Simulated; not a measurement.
A 96-atom cell of Ge on the Ga site in wurtzite GaN, charge +1, off equilibrium (a step of a relaxation). Computed with PBE, PAW (plane waves to 420 eV). 2×2×2 shifted k-points, no spin polarisation. The relaxation began from host sites, with small random moves. Other starts of this defect can end lower.

```
96
Lattice="9.655 0.000 0.000 0.000 11.149 0.000 0.000 0.000 10.486" Properties=species:S:1:pos:R:3 pbc="T T T"
Ge    -0.022     1.841     5.256
Ga     0.014     3.700     2.614
Ga     1.610     0.909     2.635
Ga     1.606     4.630     5.223
N     -0.008     1.878     1.961
N      0.006     3.721     4.603
N      1.589     0.967     4.593
N      1.614     4.649     1.977
Ga     0.000     1.864    10.504
Ga    -0.014     3.761     7.866
Ga     1.610     0.911     7.875
Ga     1.614     4.646    10.476
N     -0.008     1.833     7.174
N     -0.004     3.713     9.841
N      1.600     0.931     9.854
N      1.627     4.641     7.217
Ga     0.006     7.439     5.235
Ga    -0.010     9.287     2.621
Ga     1.604     6.505     2.614
Ga     1.638    10.200     5.241
N      0.001     7.431     1.964
N     -0.013     9.266     4.591
N      1.603     6.505     4.585
N      1.608    10.224     1.987
Ga     0.001     7.428    10.482
Ga     0.007     9.280     7.877
Ga     1.611     6.504     7.856
Ga     1.607    10.223    10.493
N      0.002     7.436     7.210
N      0.003     9.297     9.844
N      1.610     6.498     9.832
N      1.631    10.225     7.237
Ga     3.210     1.901     5.246
Ga     3.224     3.718     2.589
Ga     4.829     0.923     2.608
Ga     4.824     4.658     5.240
N      3.228     1.857     1.977
N      3.217     3.710     4.601
N      4.843     0.929     4.598
N      4.832     4.651     1.964
Ga     3.220     1.859    10.484
Ga     3.210     3.712     7.856
Ga     4.815     0.916     7.877
Ga     4.829     4.647    10.474
N      3.215     1.887     7.212
N      3.216     3.716     9.838
N      4.825     0.931     9.848
N      4.827     4.645     7.213
Ga     3.213     7.434     5.243
Ga     3.220     9.284     2.612
Ga     4.826     6.508     2.607
Ga     4.839    10.214     5.239
N      3.221     7.433     1.964
N      3.218     9.296     4.588
N      4.824     6.510     4.587
N      4.833    10.220     1.977
Ga     3.215     7.434    10.479
Ga     3.212     9.294     7.866
Ga     4.833     6.505     7.859
Ga     4.833    10.214    10.480
N      3.217     7.441     7.210
N      3.213     9.294     9.846
N      4.830     6.503     9.828
N      4.822    10.219     7.219
Ga     6.392     1.853     5.256
Ga     6.428     3.726     2.618
Ga     8.039     0.953     2.606
Ga     8.037     4.649     5.212
N      6.445     1.860     1.983
N      6.448     3.737     4.589
N      8.096     0.949     4.592
N      8.046     4.652     1.969
Ga     6.447     1.859    10.490
Ga     6.429     3.722     7.866
Ga     8.012     0.930     7.856
Ga     8.049     4.645    10.488
N      6.463     1.845     7.224
N      6.438     3.719     9.844
N      8.052     0.934     9.832
N      8.069     4.639     7.202
Ga     6.440     7.427     5.229
Ga     6.437     9.288     2.617
Ga     8.046     6.510     2.613
Ga     8.059    10.190     5.278
N      6.443     7.440     1.966
N      6.437     9.288     4.589
N      8.049     6.490     4.592
N      8.046    10.221     1.972
Ga     6.439     7.438    10.482
Ga     6.431     9.288     7.861
Ga     8.046     6.509     7.864
Ga     8.050    10.226    10.488
N      6.434     7.433     7.207
N      6.436     9.295     9.834
N      8.046     6.502     9.828
N      8.044    10.243     7.204
```

**Question.** Which atoms (counted from 1) feel the largest forces, and how much energy is released by the end of this relaxation?

**Answer.** 
```csv
atom,Fx,Fy,Fz,size (eV/Å)
N6,-0.20,-1.49,0.17,1.52
Ga4,0.55,0.64,0.45,0.95
N7,-0.70,-0.01,0.64,0.95
Ga3,-0.03,0.42,-0.83,0.93
N77,-0.75,0.32,-0.20,0.84
```
Relaxation lowers the energy by 0.35 eV.
